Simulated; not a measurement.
Phonon-limited transport in metals: PtAl2 (Fm-3m) under several functionals (unnamed code without spin-orbit coupling). The PBE cell:

```yaml
crystal:
  lattice:
    - [0.00000, 2.97293, 2.97293]
    - [2.97293, 0.00000, 2.97293]
    - [2.97293, 2.97293, 0.00000]
  atoms:
    - { symbol: Al, position: [0.25000, 0.25000, 0.25000] }
    - { symbol: Al, position: [0.75000, 0.75000, 0.75000] }
    - { symbol: Pt, position: [0.00000, 0.00000, 0.00000] }
```

```csv
Functional,cell relaxed with,volume (Å³/atom),resistivity at 300 K,mean free path at 300 K,electron-phonon coupling λ,logarithmic mean phonon energy
PBE,PBE,17.52,7.3 μΩ·cm,12.8 nm,0.42,15.3 meV
PBEsol,PBEsol,17.08,6.8 μΩ·cm,13.5 nm,0.40,15.6 meV
```

For the resistivity at 300 K, PBE gives 7.3 μΩ·cm and PBEsol 6.8 μΩ·cm: PBE lies 7 % above.

The PBE and PBEsol rows stand on cells whose volumes differ by 2.5 %, so the difference holds the effect of the cell as well as that of the functional.

Metals; harmonic phonons alone scatter; means over directions. The mean free path is weighted by the current that each state carries. Halving the electron mesh moves these values by up to 3 %; q meshes are mostly untested. Some of the runs warned that the eigensolver left states short of its tolerance. Spin-orbit coupling is left out.
